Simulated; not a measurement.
Space group F-43m (No. 216); a = b = c = 6.1774 Å, α = β = γ = 90.00°

```tsv
atom	site	symmetry	x	y	z
Al	4a	-43m	0.0000	0.0000	0.0000
Sb	4c	-43m	0.2500	0.2500	0.2500
```
(The calculation used a cell of 2 atoms; values per cell refer to that cell.)

Levels: band masses from r2SCAN with spin-orbit coupling, rigid bands run with an electronic-structure code; dielectric response from LDA.

Task: How strongly do carriers couple to polar optical modes here, and what mobility does that allow at 300 K?

Result: electrons: mass 0.35 mₑ, α = 0.095, about 1550 cm²/(V·s) by the iterated Boltzmann equation for weak coupling; holes: mass 0.39 mₑ, α = 0.100, about 1320 cm²/(V·s) by the iterated Boltzmann equation for weak coupling (ε∞ 11.7, static ε 13.1, LO 41 meV).

Model: isotropic Fröhlich coupling of one parabolic band to one effective longitudinal optical (LO) phonon, from the dielectric constants and phonon modes at the zone centre, chosen so that α equals the sum over the polar modes. Acoustic, nonpolar, intervalley and impurity scattering are left out, and they lower the mobility further; with several valleys or bands the averaged mass is a rough stand-in. Semilocal functionals tend to overestimate ε∞, which makes α low and the mobility high.
